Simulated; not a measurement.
End structure of the (110) surface of alpha cristobalite (a metastable polymorph) in its 1x1 cell (cut with top plane 2 O, bottom plane 2 O), outermost plane spacing 0.28 Å in the ideal cut:

```
CELL_PARAMETERS angstrom
      7.09880     0.00000     0.00000
      0.00000     7.18852     0.00000
      0.00000     0.00000    28.00000
ATOMIC_POSITIONS crystal
  O  0.10148 0.05328 0.26863
  O  0.89852 0.94672 0.26863
  Si 0.50000 0.50000 0.28963
  Si 0.00000 0.00000 0.31937
  O  0.33478 0.57971 0.32708
  O  0.66522 0.42029 0.32708
  O  0.08386 0.83975 0.35337
  O  0.91614 0.16025 0.35337
  Si 0.25570 0.70434 0.37094
  Si 0.74430 0.29566 0.37094
  O  0.42740 0.83138 0.39114
  O  0.57260 0.16862 0.39114
  O  0.17403 0.57221 0.41329
  O  0.82597 0.42779 0.41329
  Si 0.50000 0.00000 0.42500
  Si 0.00000 0.50000 0.44616
  O  0.32560 0.07363 0.45734
  O  0.67440 0.92637 0.45734
  O  0.07637 0.33338 0.48037
  O  0.92363 0.66662 0.48037
  Si 0.25000 0.20717 0.50000
  Si 0.75000 0.79283 0.50000
  O  0.42363 0.33338 0.51963
  O  0.57637 0.66662 0.51963
  O  0.17441 0.07362 0.54266
  O  0.82559 0.92638 0.54266
  Si 0.50000 0.50000 0.55384
  Si 0.00000 0.00000 0.57500
  O  0.32597 0.57221 0.58671
  O  0.67403 0.42779 0.58671
  O  0.07259 0.83138 0.60886
  O  0.92741 0.16862 0.60886
  Si 0.24430 0.70434 0.62906
  Si 0.75570 0.29566 0.62906
  O  0.41613 0.83975 0.64663
  O  0.58387 0.16025 0.64663
  O  0.16521 0.57972 0.67292
  O  0.83479 0.42028 0.67292
  Si 0.50000 0.00000 0.68063
  Si 0.00000 0.50000 0.71037
  O  0.39852 0.05328 0.73137
  O  0.60148 0.94672 0.73137
```

Model: 42-atom slab, O28Si14, 12.0 Å thick at the start, 4x4x1 mesh, Fermi-Dirac 0.025 eV, dipole correction, single point; on the structure that PBE left under its start's symmetry; no spin, no spin-orbit, no U.

Q: Predict the surface energy (mean of both faces) from the program with r2SCAN, at the PBE geometry.

A: 3.12 J/m²

Q: Estimate the gap of the slab on its k-mesh that r2SCAN, at the PBE geometry returns for this input.

A: 3.11 eV

Q: What highest filled level below the top vacuum level does r2SCAN, at the PBE geometry give?

A: 7.76 eV

Q: What is the computed electron affinity (the ionisation potential less the bulk band gap) (r2SCAN, at the PBE geometry)?

A: 3.36 eV
